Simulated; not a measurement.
# Element substitutions in TaAs

Take TaAs (space group I4_1md, No. 109) as the base.

```
TaAs
1.0
   -1.73153     1.73153     5.86650
    1.73153    -1.73153     5.86650
    1.73153     1.73153    -5.86650
Ta As
2 2
Direct
  0.99912   0.99912   0.00000
  0.74912   0.24912   0.50000
  0.41688   0.41688   0.00000
  0.16688   0.66688   0.50000
```

Each row replaces one element on all its sites; cell and atoms are relaxed.

Calculations: PBE (PAW, no spin-orbit coupling).

| case | shortest interatomic distance | density | band gap | space group |
|---|---|---|---|---|
| base | 2.622 Å | 12.08 g/cm³ | zero | I4_1md (No. 109) |
| Ta → Lu | 2.895 Å | (withheld) | zero | I4_1md (No. 109) |
| As → Hg | (withheld) | (withheld) | zero | I4_1/amd (No. 141) |
| As → N | 2.225 Å | 14.81 g/cm³ | 0.62 eV | I4_1md (No. 109) |

### Question
What belongs in the blanks?

### Answer

- Ta → Lu, density: 8.73 g/cm³
- As → Hg, shortest interatomic distance: 2.932 Å
- As → Hg, density: 16.40 g/cm³

A substituted structure can be a hypothetical phase: it was relaxed in the symmetry of its start and not tested for stability. No spin polarisation for TaHg. TaHg changed shape or symmetry markedly on relaxing and may have left the parent's structure type. Whether a small gap is open or closed can change with the level of theory.
